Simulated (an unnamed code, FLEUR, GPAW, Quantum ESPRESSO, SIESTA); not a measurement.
## CaCu2P2 (I4/mmm, 5 atoms in the cell) computed with different codes at matched settings

Self-consistent single point, at a second geometry (lattice scaled by 0.98). First geometry:

```
Ca(CuP)2
1.0
   -2.00325     2.00325     4.83650
    2.00325    -2.00325     4.83650
    2.00325     2.00325    -4.83650
Ca Cu P
1 2 2
Direct
  0.00000   0.00000   0.00000
  0.75000   0.25000   0.50000
  0.25000   0.75000   0.50000
  0.61878   0.61878   0.00000
  0.38122   0.38122   0.00000
```

Shared settings, as the unnamed code writes them: kpoints.mp_grid.grid = 9 9 9; scf.occupations.method = gaussian; scf.occupations.width = 0.1 eV. Potentials and cutoffs stand in the table.

```json
[
 {"code": "FLEUR", "model": "LDA (Vosko-Wilk-Nusair), all-electron FLAPW (FLEUR), scalar-relativistic valence", "ΔF from the first geometry (meV/atom)": "–", "pressure (GPa)": "–", "largest force (eV/Å)": "0.085", "cutoff": "Kmax 4 1/bohr"},
 {"code": "GPAW", "model": "LDA (Perdew-Wang 92), GPAW PAW datasets LDA (gpaw-data 1.0.1)", "ΔF from the first geometry (meV/atom)": "-11.8", "pressure (GPa)": "0.83", "largest force (eV/Å)": "0.036", "cutoff": "800 eV"},
 {"code": "unnamed code", "model": "LDA (PW92), PAW files made with PBE", "ΔF from the first geometry (meV/atom)": "-17.4", "pressure (GPa)": "0.05", "largest force (eV/Å)": "0.078", "cutoff": "default"},
 {"code": "Quantum ESPRESSO", "model": "LDA (PZ), PSlibrary PAW (LDA) pseudopotentials", "ΔF from the first geometry (meV/atom)": "-16.6", "pressure (GPa)": "0.03", "largest force (eV/Å)": "0.072", "cutoff": "55 Ry"},
 {"code": "SIESTA", "model": "LDA PW92, numerical atomic orbitals TZP, PseudoDojo LDA standard norm-conserving potentials (rewritten from UPF to PSML)", "ΔF from the first geometry (meV/atom)": "11.4", "pressure (GPa)": "5.99", "largest force (eV/Å)": "0.434", "cutoff": "grid 350 Ry"}
]
```

A dash marks a value that a program does not give, or that is left out as unsure.

No clean gap comes from GPAW, the unnamed code, Quantum ESPRESSO and SIESTA: levels at the Fermi energy touch, overlap or are partly filled at this smearing.

On the unnamed code's run: spin polarisation is off.

The spread over the programs that give each value: ΔF from the first geometry within 28.8 meV/atom; pressure within 5.96 GPa; largest force within 0.398 eV/Å.

SIESTA uses small atom-centred bases, whose incompleteness enters pressures, forces and empty levels differently from a plane-wave cutoff. FLEUR treats all electrons, but the usual bases taken here (sphere radii, linearisation, local orbitals, empty states) were not tested for convergence, so the values are no reference for the others. The unnamed code's pressure is given at a fixed set of plane waves, as the other plane-wave codes print theirs; with its correction for the finite basis it is 0.10 GPa. The same LDA comes in different parametrisations, which differ slightly. In the pressure, SIESTA (by 5.94) lies more than 1 GPa from the median of the plane-wave programs. SIESTA's largest force (0.434 eV/Å) also lies far above those of the plane-wave programs (0.036 to 0.078 eV/Å).

The starting cell comes from a database of computed structures (which also holds hypothetical and non-ambient phases and stackings), without a prior relaxation at this level. For this run, on top of that: lattice scaled by 0.98.

Left out of this page: Elk (not drawn, or without a comparable value).

Keys are those of the unnamed code.
